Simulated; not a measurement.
Take LiCl in the rock salt structure (space group Fm-3m, No. 225; a = 5.150 Å) as the base. Axes: x, y, z lie along the cube axes.

The values are results of an electronic-structure code, PBE, PAW, cutoff 420 eV, scalar-relativistic without spin-orbit coupling, not measurements.

Base values:

The electron mass is 0.47 mₑ (at Γ). The band gap is 6.26 eV and the pressure is 0.00 GPa.

The change: biaxial strain −2.08 %, plane normal [111], relaxed out of plane (Cartesian); in-plane vectors clamped, the third vector and the atoms free.

Q: Predict the new electron mass, band gap, energy relative to the base and pressure.

A: The electron mass becomes 0.45 mₑ out of plane, 0.48 mₑ in plane (at Γ) (base: 0.47 mₑ (at Γ)); the band gap grows by 0.11 eV, from 6.26 eV to 6.37 eV; the energy goes up by 3.6 meV/atom; the pressure (mean of the normal stresses, compression positive) goes from zero to 1.11 GPa.

Masses are band curvatures over ±0.01 Å⁻¹ around the edge. No phonon test of stability was made.
